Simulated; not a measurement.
Take RbCl in the rock salt structure (space group Fm-3m, No. 225; a = 6.6138 Å) as the base. Axes: x, y, z lie along the cube axes.

Level of theory: DFT with r2SCAN, PAW potentials and a 500 eV plane-wave cutoff, no spin-orbit coupling.

Before the change:

- Shortest interatomic distance = 6.249 bohr
- Band gap = 5.55 eV

Perturbation: a free-standing slab of 5 layers (10 atoms, 2 a layer) is cut normal to the z axis, with 15 Å of vacuum and the in-plane cell held at bulk.

What happens to the gap character, excess energy per area of both faces, shortest interatomic distance and band gap?

The gap character comes out as direct at Γ; the excess energy per area of both faces (slab less bulk energy over the cell's area: twice a surface energy) comes out as 0.26 J/m²; the shortest interatomic distance drops by 0.061 bohr (6.249 bohr → 6.188 bohr); the band gap shrinks by 0.07 eV, from 5.55 eV to 5.48 eV.

Slab and bulk use different k-meshes, which limits the precision of the excess energy. Stability against distortions was not tested. Labels are those of the standard path for the cell's own space group.
